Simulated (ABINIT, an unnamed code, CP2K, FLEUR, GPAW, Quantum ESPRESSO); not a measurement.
GaCuSe₂ (I-42d, 8 atoms in the cell) computed with different codes at matched settings

Self-consistent single point.

```xyz
8
Lattice="-2.8434 2.8434 5.6385 2.8434 -2.8434 5.6385 2.8434 2.8434 -5.6385" Properties=species:S:1:pos:R:3 pbc="T T T"
Ga     2.8434     0.0000     2.8192
Ga     0.0000     0.0000     5.6385
Cu     0.0000     2.8434     2.8192
Cu     0.0000     0.0000     0.0000
Se     1.4217     1.4002    -1.4096
Se     1.4002     4.2651     1.4096
Se     1.4217     1.4432     4.2289
Se     1.4432    -1.4217     7.0481
```

All programs got the same cell, k-point mesh and kind of occupations (in the unnamed code's words: kpoints.mp_grid.grid = 3 3 3; scf.occupations.method = fermi_dirac; scf.occupations.width = 0.05 eV); potentials, basis and cutoffs are each program's usual ones.

```tsv
code	model	pressure (GPa)	largest force (eV/Å)	k-points	cutoff
unnamed code	PBE, PAW files	-0.29	0.104	6	420 eV
GPAW	PBE, GPAW PAW datasets PBE (gpaw-data 1.0.1)	0.13	0.115	6	800 eV
ABINIT	PBE, PAW (JTH v2.0 PBE PAW)	-0.24	0.099	6	816 eV
FLEUR	PBE, all-electron FLAPW (FLEUR), scalar-relativistic valence	–	0.103	6	Kmax 3.8 1/bohr
Quantum ESPRESSO	PBE, PseudoDojo standard norm-conserving (PBE) pseudopotentials	-0.22	0.123	6	95 Ry
CP2K	PBE, GPW, DZVP-MOLOPT-SR-GTH basis, GTH-PBE potentials (GTH_POTENTIALS)	0.63	0.062	14	grid 600 Ry
```

A dash marks a value that a program does not give, or that is left out as unsure.

No clean gap comes from the unnamed code, GPAW, ABINIT, Quantum ESPRESSO and CP2K: levels at the Fermi energy touch, overlap or are partly filled at this smearing.

The spread over the programs that give each value: pressure within 0.92 GPa; largest force within 0.061 eV/Å.

The starting cell comes from a database of computed structures (which also holds hypothetical and non-ambient phases and stackings), without a prior relaxation at this level. Its lattice was rescaled by a random factor within 2.5 % of one. On the unnamed code's run: Spin polarisation is off. The run gives no clean gap (levels at the Fermi energy touch, overlap or are partly filled at this smearing), which alone does not show that the compound is a metal. Without a gap this mesh is coarse (it stands for a supercell whose shortest vector is 17 Å).

Question: Why do the programs differ, and what cannot be compared?

Answer: Differences of this kind can come from the potentials, where these differ, and from what each basis and cutoff leave unconverged. The valence holds different numbers of electrons (unnamed code 128, GPAW 52, ABINIT 88, FLEUR 112, Quantum ESPRESSO 128, CP2K 72). The zero of total energies and Fermi levels follows the potentials and each program's conventions, so they are not compared here. CP2K uses small atom-centred bases, whose incompleteness enters pressures, forces and empty levels differently from a plane-wave cutoff. FLEUR treats all electrons, but the usual bases taken here (sphere radii, linearisation, local orbitals, empty states) were not tested for convergence, so the values are no reference for the others. The unnamed code's pressure is given at a fixed set of plane waves, as the other plane-wave codes print theirs; with its correction for the finite basis it is -0.25 GPa. The programs reduce the same mesh by symmetry to different extents, which changes the work and not the result.

The shared mesh is coarse (it stands for a supercell whose shortest vector is 17 Å), so the values are not converged in it.

Left out of this page: SIESTA (unsound by tests on forces, stress, charge or solver warnings).

Keys are those of the unnamed code.
